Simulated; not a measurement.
Consider this model of amorphous tellurium (Te$_{64}$).

```xyz
64
Lattice="12.7379 0.0000 0.0000 0.0000 12.7379 0.0000 0.0000 0.0000 12.7379" Properties=species:S:1:pos:R:3 pbc="T T T"
Te    11.4090     6.1047     7.2954
Te     9.0927     2.3879     6.1983
Te    12.6411     2.3836    11.7207
Te     8.6804     6.1018     1.3126
Te     9.3302    10.9880    10.9436
Te    12.2919    10.4954     3.1977
Te     7.1331     5.8252     7.5303
Te     5.0829     2.3983     7.0280
Te     5.1851     7.0661     0.5612
Te     7.2423    11.6143     8.6475
Te    11.5384    10.8861     7.5800
Te     5.8698     5.3271     4.9985
Te     7.1525     9.7227     1.4499
Te     9.9146     3.6638     2.0544
Te    12.2151     6.4298     3.3263
Te    11.6400     8.2463    11.8670
Te     0.2199     0.6735     5.8011
Te     2.7792     6.7835    11.6122
Te    12.4261     4.6888     0.9178
Te     4.7787     0.5921     0.8685
Te     6.4732    10.2418    11.3822
Te     0.5158     7.1789     9.6497
Te     4.0296     0.3692    10.6906
Te     7.3444     7.3437    10.8965
Te     5.6756     4.4752     1.5473
Te     8.1895     0.8718    12.2223
Te     8.0541     8.5484     6.9277
Te     9.4132     7.6954     3.6048
Te    11.8551     0.3688     9.5626
Te     3.1681    10.0807    11.6980
Te     7.7125     0.0091     2.5255
Te     9.7478     8.3569     9.4149
Te     9.9357    10.1434     0.9037
Te     8.0874     1.6076     9.4591
Te     7.4388     2.6218     3.7572
Te     4.2243     1.3633     4.4069
Te     8.9582    11.6009     6.2222
Te     8.3040     4.3893    11.1215
Te     2.8657     3.9419     1.4118
Te    11.9357     8.5056     5.6009
Te     2.6266     6.0165     7.2466
Te     5.4299     2.9016    10.1975
Te     9.5508     5.1034     5.3499
Te     5.9488    11.5157     4.6693
Te     1.4815     9.9690     8.9657
Te     0.5872    11.1748    12.4020
Te     4.7644     6.7071     8.9973
Te     2.9058    12.4384     7.9207
Te     0.8386     8.2841     1.6568
Te     2.7877     3.9577    11.0578
Te     2.6195     3.9195     4.3834
Te     1.9760    11.9353     3.9459
Te     6.2445     8.0808     4.4264
Te     2.2772     8.9336     6.0623
Te     4.6936    10.2522     7.0944
Te     1.6049     0.8328     0.9813
Te    11.8040     2.6821     7.9125
Te     2.3657     3.0413     7.6800
Te     4.1096    10.5859     1.9450
Te     3.3899     7.9539     3.3297
Te    10.9650     4.6851    10.3037
Te    11.1992     0.7024     0.8126
Te    10.5347     0.1213     3.9675
Te     0.0647     2.9140     3.8775
```

Computed with PBE-D3(BJ), scalar-relativistic without spin-orbit coupling, PAW (unnamed code default set, large-core Te) (plane waves to 420 eV).

The cell was made by melting and quenching with the CHGNet potential and then relaxed with DFT. The hot cell started wider than the set density and was brought back towards it in steps. It is the lowest in DFT energy of 4 quenches. It is a model cell: composition and starting density were chosen by hand, and all elements were melted together. The geometry includes D3(BJ) dispersion. Its density started from a set value of 5.60 and ended at 6.56 g/cm³. That is denser than crystalline (trigonal) tellurium, and the cell has no band gap: it is a collapsed, overcoordinated network, unlike real amorphous tellurium, which consists mainly of twofold-coordinated chains. The simulated quench (nominally 33 K/ps over its main leg) is rapid and tends to freeze in more defects than a deposited or slowly cooled glass has. One small periodic cell is one sample of the glass; other quenches scatter about these values. The volume was free in the relaxation, at fixed shape. On a 2×2×2 Γ-centred mesh force components of up to 0.34 eV/Å stay, since the relaxation ran on one k-point at (1/4, 1/4, 1/4).

Neighbours within Te-Te 3.31 Å count as bonded.

Problem. Give the coordination numbers, mean bond lengths and angles.

Solution. 
```json
{
  "Mean coordination of Te": "3.72 (6 with 2, 17 with 3, 30 with 4, 11 with 5)",
  "Mean Te-Te bond": "3.051 Å (spread 0.136 Å, 119 counted)",
  "Bond angle at Te": "mean 105.9°, spread 30.8°"
}
```
